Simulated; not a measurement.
The reference is BN in the h-BN type structure (space group P6_3/mmc, No. 194; a = 2.5058 Å, c = 6.6162 Å; layered, stacked along the Cartesian z axis). Axes: x lies along a and z along c of the hexagonal cell.

(Cell as relaxed with PBE-D3(BJ).)

Levels (PAW, earlier PAW set): PBE-D3(BJ) (420 eV, no spin-orbit coupling); r2SCAN+rVV10 (500 eV, no spin-orbit coupling).

Each level relaxes its own structure.

| base | PBE-D3(BJ) | r2SCAN+rVV10 |
|---|---|---|
| volume per atom | 8.99 Å³ | 8.83 Å³ |
| lattice parameter a | 2.506 Å | 2.500 Å |
| band gap | 4.24 eV | 4.74 eV |

One thing is altered: the cell is compressed by 0.92 % along x with no lateral relaxation, atoms relaxed at fixed cell.

| quantity | PBE-D3(BJ) | r2SCAN+rVV10 |
|---|---|---|
| pressure (mean of the normal stresses, compression positive) | 3.39 GPa | [?] |
| energy relative to the base (free energy F) | +2.1 meV/atom | [?] |
| shortest interatomic distance | 1.438 Å | [?] |

### Question
Predict the r2SCAN+rVV10 column.

### Answer

- pressure (mean of the normal stresses, compression positive), r2SCAN+rVV10: 3.57 GPa
- energy relative to the base (free energy F), r2SCAN+rVV10: +2.2 meV/atom
- shortest interatomic distance, r2SCAN+rVV10: 1.435 Å

PBE-D3(BJ)'s pressure lies 0.18 GPa below r2SCAN+rVV10's; PBE-D3(BJ)'s shortest interatomic distance lies 0.0035 Å above r2SCAN+rVV10's (0.2 %). Neither level is exact; r2SCAN+rVV10 is the comparison here, not a measurement.

The cells carry an imposed strain or load. Whether these cells are dynamically stable was not tested.
